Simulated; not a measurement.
**A computed series for Lu: element substitutions**

Start from Lu in the hcp (Mg type) structure (space group P6_3/mmc, No. 194; a = 3.445 Å, c = 5.349 Å).

Each row replaces one element on all its sites; cell and atoms are relaxed.

Levels (PAW): PBEsol (420 eV, no SOC); r2SCAN (500 eV, no spin-orbit coupling).

Pressures by level, all at the geometries relaxed with PBEsol:

| case | PBEsol | r2SCAN |
|---|---|---|
| base | 0.0 GPa | 2.7 GPa |
| Lu → Li | 0.0 GPa | ___ |
| Lu → Na | 0.0 GPa | 0.3 GPa |
| Lu → Hf | 0.0 GPa | ___ |

Complete the table.


- Lu → Li, r2SCAN: 0.5 GPa
- Lu → Hf, r2SCAN: 4.0 GPa

Single points use the geometry relaxed with PBEsol. Their cutoffs differ, which shifts pressures a little. No phonon test of stability was made. The final runs are not spin-polarised. This is not the structure that Li has at room temperature and ambient pressure. This is not the structure that Na has at room temperature and ambient pressure.
